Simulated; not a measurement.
# SiSe2 (space group Ibam, No. 72; made of chains)

```
CELL_PARAMETERS angstrom
     -3.15068     4.65079     2.92779
      3.15068    -4.65079     2.92779
      3.15068     4.65079    -2.92779
ATOMIC_POSITIONS crystal
  Se 0.87171 0.79484 0.66655
  Se 0.37171 0.70516 0.07686
  Se 0.62829 0.29484 0.92314
  Se 0.12829 0.20516 0.33345
  Si 0.75000 0.75000 0.00000
  Si 0.25000 0.25000 0.00000
```

The values are results of PBEsol, PAW, 420 eV (spin-orbit coupling left out), not measurements. Γ-centred 8×8×8 mesh, Fermi–Dirac width 0.05 eV.

```yaml
volume_per_atom: 28.60 Å³
density: 3.60 g/cm³
band_gap: 1.65 eV, indirect, from a point on the Σ₀–Γ line close to Σ₀ → X
electron_mass: 0.63 mₑ along a, 0.44 mₑ along b, 1.3 mₑ along c
total_energy: -3823.709 eV/atom (σ→0; compares only within this code and set-up)
```

Effective masses come from finite differences of ±0.01 Å⁻¹. Whether these cells are dynamically stable was not tested. No dispersion term is included in the PBEsol runs.
